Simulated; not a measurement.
Consider this model of amorphous Hf₁₈O₃₆H. The frame is taken from the quench, at a set temperature of 300 K (mean kinetic temperature of the stretch 441 K), run with the CHGNet potential and a short-range wall. O atoms were pushed apart under 1.9 Å during the dynamics, to hinder bonds among them. The volume is set by the preparation, not predicted. It is a model cell: composition and starting density were chosen by hand, and all elements were melted together. Formal charges leave 1 electron over. The stretch lasted under a few ps.

```
Hf18HO36
1.0
    8.89627     0.00000     0.00000
    0.00000     8.89627     0.00000
    0.00000     0.00000     8.89627
Hf O H
18 36 1
Cartesian
  1.61282   1.11380   7.78690
  4.69590   6.18260   1.73889
  3.64140   1.81246   4.98931
  3.19502   0.16657   1.94613
  8.53560   7.22629   6.89305
  5.93975   4.87286   5.54523
  0.63419   0.41725   4.35815
  7.30388   3.21179   8.12313
  1.03538   4.04622   6.08346
  6.05780   2.89174   2.79742
  8.40828   5.54686   2.85905
  0.79341   2.72199   1.24391
  7.29563   8.55856   0.82574
  3.28443   7.18748   4.82453
  4.16675   3.61577   8.32340
  1.65932   6.35619   0.33789
  6.43224   8.42062   3.96244
  5.02945   0.00012   7.49149
  4.77448   8.27922   0.63794
  6.79547   4.59881   3.60420
  8.52619   1.24130   0.19349
  0.99382   4.90291   1.55095
  3.04280   3.72386   6.65046
  4.09576   1.82342   3.07172
  3.44763   1.14046   7.01222
  2.66516   2.42197   0.41527
  1.56960   2.21777   5.09904
  5.58477   2.05096   8.21589
  4.09143   7.32234   6.63886
  1.32074   1.24298   2.45028
  3.49334   5.46496   0.28618
  7.73288   3.58038   1.35706
  7.74727   3.76248   6.17561
  8.76745   7.31895   0.14381
  1.22927   7.31171   5.32344
  0.58764   3.06457   7.93933
  7.70260   1.43564   4.39024
  2.67470   7.06033   2.16848
  2.12281   8.60261   0.07017
  6.62001   6.67844   1.76584
  5.89487   4.65195   7.66012
  0.95322   5.81253   7.28759
  0.29756   0.17983   6.44643
  2.65321   0.10327   4.16354
  6.97070   6.73775   5.48791
  6.54475   0.83161   2.32093
  8.39804   7.80409   3.21794
  5.28677   0.51663   5.40106
  0.52801   4.71934   4.29314
  6.86654   8.28393   7.75140
  5.00459   4.11422   1.63926
  4.24817   5.51622   4.41879
  5.33829   3.07080   4.89577
  4.74478   7.75724   3.31581
  7.62517   2.07418   5.14597
```

The numbers are results of PBE, scalar-relativistic without spin-orbit coupling (plane waves to 420 eV, PAW), not measurements. Sampling: the zone centre alone; Fermi-Dirac width 0.02 eV; collinear spin, started from a total moment of 1 μB (at the end a net moment of 1.0 μB).

What static pressure (without the ions' kinetic part) does the frame have on this sampling and cutoff?

-0.31 GPa

Give the forces on the atoms.


```tsv
atom	Fx	Fy	Fz
Hf1	-1.45	1.20	-0.77
Hf2	-0.23	-0.13	1.63
Hf3	1.00	1.60	0.87
Hf4	-0.28	0.93	0.31
Hf5	-0.78	0.67	-1.91
Hf6	-0.37	0.41	-0.85
Hf7	1.26	-1.47	-0.03
Hf8	1.05	-0.88	0.18
Hf9	-0.25	-0.37	-0.17
Hf10	-1.11	-0.51	0.44
Hf11	-0.64	0.37	0.10
Hf12	-0.34	-0.02	0.09
Hf13	0.00	-0.53	0.00
Hf14	-1.05	-1.22	1.99
Hf15	-1.43	0.00	0.95
Hf16	1.04	0.94	0.28
Hf17	0.93	0.74	1.19
Hf18	-1.64	-1.14	-0.83
O19	0.11	0.31	0.10
O20	0.77	0.60	0.36
O21	-0.28	-0.16	0.72
O22	-0.20	0.27	-0.33
O23	0.48	0.52	0.05
O24	0.78	-0.30	-2.17
O25	-1.08	0.54	-0.47
O26	0.82	-0.07	-0.03
O27	-0.49	0.10	0.81
O28	0.59	0.31	0.35
O29	-0.19	-0.07	-0.26
O30	-0.39	-0.53	0.13
O31	-0.24	-0.27	-1.96
O32	-0.63	-0.23	0.07
O33	0.40	-0.14	0.39
O34	0.10	-0.54	0.11
O35	0.38	-0.37	-1.13
O36	-0.18	0.45	-0.33
O37	-0.04	0.35	0.20
O38	-0.08	0.22	-0.35
O39	0.66	-1.61	1.28
O40	0.89	0.14	-0.15
O41	-0.82	-0.10	-0.02
O42	1.02	-1.56	1.15
O43	-0.33	1.60	1.21
O44	1.10	0.51	-0.58
O45	0.62	0.60	-0.26
O46	-0.30	0.08	-0.11
O47	-0.12	0.21	0.26
O48	0.67	-0.98	-0.38
O49	0.23	0.67	-0.38
O50	0.89	-0.10	0.19
O51	0.10	-0.22	-0.53
O52	0.54	-0.29	-0.17
O53	-0.40	-0.37	-0.44
O54	-0.92	0.02	-0.83
H55	-0.18	-0.16	0.04
```
(forces in eV/Å)
